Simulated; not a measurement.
Starting geometry of a relaxation of a model of amorphous Si24O30C8N6H6, as a relaxation without the moments of this run left it. It is a model cell: composition and starting density were chosen by hand, and all elements were melted together.

```
CELL_PARAMETERS angstrom
     10.19054     0.06866    -0.22041
      0.06866     9.92085    -0.36816
     -0.22041    -0.36816    10.02446
ATOMIC_POSITIONS crystal
  Si 0.29607 0.92895 0.48621
  Si 0.78220 0.02832 0.14927
  Si 0.50282 0.35228 0.79940
  Si 0.64543 0.26447 0.34943
  Si 0.70846 0.80986 0.05824
  Si 0.81982 0.00849 0.91042
  Si 0.20783 0.48189 0.96049
  Si 0.63774 0.14249 0.56066
  Si 0.23654 0.50781 0.21068
  Si 0.49519 0.38757 0.53448
  Si 0.18779 0.40684 0.49489
  Si 0.47185 0.29443 0.08986
  Si 0.94713 0.40042 0.84077
  Si 0.15314 0.12291 0.42957
  Si 0.33731 0.74773 0.89580
  Si 0.98825 0.57190 0.61559
  Si 0.02966 0.88929 0.27657
  Si 0.86039 0.35393 0.11044
  Si 0.04412 0.80112 0.83047
  Si 0.26659 0.13215 0.14428
  Si 0.46670 0.74561 0.63692
  Si 0.92099 0.41573 0.40457
  Si 0.96696 0.63638 0.07642
  Si 0.87679 0.11164 0.60179
  O  0.93309 0.00574 0.22844
  O  0.90034 0.50244 0.72733
  O  0.77302 0.35501 0.40895
  O  0.42434 0.13637 0.11032
  O  0.55336 0.31137 0.95092
  O  0.80624 0.68429 0.09240
  O  0.44464 0.64176 0.36029
  O  0.14469 0.52043 0.61167
  O  0.73014 0.86570 0.90600
  O  0.00416 0.73281 0.67671
  O  0.33691 0.35108 0.50421
  O  0.92156 0.45541 0.24375
  O  0.45035 0.78425 0.79725
  O  0.70151 0.12609 0.25639
  O  0.90053 0.47061 0.99669
  O  0.99398 0.69735 0.93232
  O  0.32041 0.79378 0.56863
  O  0.01174 0.73955 0.22141
  O  0.20423 0.26090 0.06810
  O  0.17232 0.47504 0.35054
  O  0.20317 0.82976 0.85768
  O  0.54538 0.51917 0.77235
  O  0.97550 0.25625 0.59611
  O  0.57842 0.85118 0.59383
  O  0.55932 0.74293 0.07305
  O  0.29771 0.58686 0.88522
  O  0.25228 0.08023 0.55922
  O  0.56558 0.34095 0.22211
  O  0.10831 0.39751 0.85288
  O  0.23812 0.16675 0.30247
  C  0.37289 0.64098 0.25915
  C  0.57558 0.95635 0.50072
  C  0.45380 0.95288 0.40406
  C  0.04627 0.27697 0.47735
  C  0.42762 0.76345 0.06729
  C  0.49637 0.55003 0.64919
  C  0.30277 0.37421 0.08160
  C  0.83104 0.14550 0.78425
  N  0.98040 0.95528 0.88080
  N  0.86886 0.25357 0.85843
  N  0.12201 0.55433 0.09256
  N  0.55334 0.27137 0.65414
  N  0.35596 0.73655 0.16494
  N  0.14633 0.94133 0.38474
  H  0.04036 0.03330 0.86473
  H  0.46733 0.86998 0.32762
  H  0.35787 0.34948 0.79713
  H  0.20664 0.00309 0.09259
  H  0.66138 0.93338 0.43888
  H  0.44896 0.04651 0.35276
```

These are PBE, scalar-relativistic without spin-orbit coupling (plane waves to 420 eV, PAW) values and carry that method's errors. Sampling: the zone centre alone; Fermi-Dirac width 0.01 eV; collinear spin, started from moments on atoms (at the end a net moment of 0.0 μB, with unpaired spins of both signs, a broken-symmetry state; no other order was tried). The cell may change its shape at fixed volume.

Cut-offs for bonds: Si-Si 2.60 Å, Si-O 2.02 Å, Si-C 2.19 Å, Si-N 2.04 Å, Si-H 1.70 Å, O-O 1.58 Å, O-C 1.70 Å, O-N 1.64 Å, O-H 1.16 Å, C-C 1.78 Å, C-N 1.62 Å, C-H 1.32 Å, N-N 1.70 Å, N-H 1.26 Å, H-H 0.90 Å. Two cations that share two anions don't count as bonded, nor two that share one unless they lie closer than Si-Si 2.38 Å, Si-C 2.00 Å, C-C 1.63 Å.

Problem. What does the relaxation do?

Solution. The energy falls by 0 meV/atom in 7 steps, and the largest force component goes from 0.13 to 0.027 eV/Å. The calculation finished and met its thresholds. Stress components of up to 0.5 GPa stay. Mean coordination at one set of cut-offs (metal atoms count anions alone where O, N, F or Cl are present): Si 3.75 to 3.83, O 2.00 to 2.00, C 3.50 to 3.50, N 2.67 to 2.67, H 1.00 to 1.00. The rise for Si is no new bond: the distance Si16-Si22 lies almost at the cut-off of 2.60 Å and slips just below it.

Problem. How do the atoms move (Å, apart from the cell's own change and a common shift)?

Solution. 
```
atom     dx     dy     dz
----  -----  -----  -----
Si18  -0.04   0.02  -0.01
O46   -0.04  -0.01   0.00
H71   -0.01  -0.03  -0.01
C60    0.02   0.00  -0.03
H73    0.01  -0.03   0.01
Si10   0.01  -0.01  -0.02
Si14   0.02   0.01  -0.01
Si4   -0.01   0.02   0.00
O51    0.02   0.01  -0.01
O36    0.00  -0.02   0.00
O47    0.01  -0.02   0.00
O31    0.02  -0.01   0.00
H72    0.02   0.00  -0.01
O54    0.02   0.00  -0.01
O27   -0.01   0.02   0.01
C56    0.01  -0.01   0.01
H74    0.01   0.00   0.01
O42   -0.01   0.00   0.01
O35    0.00   0.01   0.01
H69    0.00   0.00   0.02
Si20   0.01   0.00  -0.01
O38   -0.01   0.01   0.00
Si3   -0.01   0.00  -0.01
N68    0.01   0.01  -0.01
N67    0.00  -0.01   0.00
O52    0.00   0.01  -0.01
H70    0.01   0.00  -0.01
O37   -0.01  -0.01   0.00
Si8    0.01  -0.01   0.00
O28    0.01   0.00  -0.01
Si24   0.01  -0.01   0.00
Si2   -0.01   0.01   0.00
O48    0.00  -0.01   0.01
Si17  -0.01   0.01   0.01
O34   -0.01   0.00   0.00
C57    0.01   0.00   0.00
O50   -0.01   0.00   0.00
Si1    0.01   0.00  -0.01
O25   -0.01   0.01   0.00
N66    0.01   0.00  -0.01
O49    0.00   0.01   0.00
O30    0.00   0.01   0.00
O43    0.00   0.00  -0.01
C55    0.01  -0.01   0.00
O41    0.00   0.00  -0.01
Si5    0.00   0.01   0.00
O32    0.00   0.00   0.01
O29   -0.01   0.00  -0.01
O39    0.00   0.01   0.00
N63   -0.01   0.00   0.01
N65    0.00   0.00   0.01
O45   -0.01   0.00   0.01
Si12   0.00   0.00  -0.01
Si6    0.00   0.01   0.00
Si15  -0.01  -0.01   0.00
Si11   0.00   0.00   0.01
C58    0.01   0.00   0.00
Si22   0.00  -0.01   0.00
Si19  -0.01   0.00   0.01
Si7   -0.01   0.00   0.00
Si16  -0.01   0.00   0.00
Si21   0.00  -0.01   0.00
Si9    0.00   0.00   0.01
O44    0.00   0.00   0.01
N64    0.00   0.01   0.00
O40    0.00   0.00   0.00
Si23   0.00   0.01   0.00
O33    0.00   0.01   0.00
O53    0.00   0.00   0.00
C59    0.00   0.00   0.00
Si13   0.00   0.00   0.00
O26    0.00   0.00   0.00
C61    0.00   0.00   0.00
C62    0.00   0.00   0.00
```
